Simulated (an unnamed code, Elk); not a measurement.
An unnamed-code input for a self-consistent single point of ScIr3 (Pm-3m, 4 atoms in the cell) (DFT, LDA (PW92), plane waves, PAW files made with PBE):

Unnamed-code input:
```yaml
crystal:
  lattice:
    - [3.848331, 0.000000, 0.000000]
    - [0.000000, 3.848331, 0.000000]
    - [0.000000, 0.000000, 3.848331]
  atoms:
    - { symbol: Sc, position: [0.000000, 0.000000, 0.000000] }
    - { symbol: Ir, position: [0.000000, 0.500000, 0.500000] }
    - { symbol: Ir, position: [0.500000, 0.000000, 0.500000] }
    - { symbol: Ir, position: [0.500000, 0.500000, 0.000000] }
basis:
  ecutwfc: 420.0 eV
kpoints:
  mp_grid: { grid: [6, 6, 6] }
hamiltonian:
  xc: lda
  pseudopotentials: { paw: { folder: ./paw }, kind: paw }
scf:
  occupations: { method: fermi_dirac, width: 0.136 eV }
output:
  forces: true
  eigenvalues: true
  stress: true
```

Question: Write the same calculation as an input for Elk.

Answer: This is the input that was run for the self-consistent ground state; spellings and numerical settings could be chosen otherwise. It doesn't print the stress, which takes a further run with task 440. The forces vanish by symmetry in this structure, so they aren't requested.

```
tasks
  0

xctype
  3

rgkmax
  8.0

gmaxvr
  16.0

nxoapwlo
  1

rmtscf
  0.86

stype
  3

swidth
  0.00499791

avec
    7.2722916269    0.0000000000    0.0000000000
    0.0000000000    7.2722916269    0.0000000000
    0.0000000000    0.0000000000    7.2722916269

atoms
  2   : nspecies
  'Sc.in'   : spfname
  1   : natoms; atposl, bfcmt below
  0.0000000000  0.0000000000  0.0000000000    0.0 0.0 0.0
  'Ir.in'   : spfname
  3   : natoms; atposl, bfcmt below
  0.0000000000  0.5000000000  0.5000000000    0.0 0.0 0.0
  0.5000000000  0.0000000000  0.5000000000    0.0 0.0 0.0
  0.5000000000  0.5000000000  0.0000000000    0.0 0.0 0.0

ngridk
  6 6 6
```

Basis, cutoffs, solver keys and any potentials are the target program's own. This input uses DFT, LDA (PW92), all-electron FP-LAPW, Elk's shipped species files, LAPW+lo basis. LDA parametrisations can differ slightly between programs.

The starting cell comes from a database of computed structures (which also holds hypothetical and non-ambient phases and stackings), without a prior relaxation at this level. Its lattice was rescaled by a random factor within 2.5 % of one.
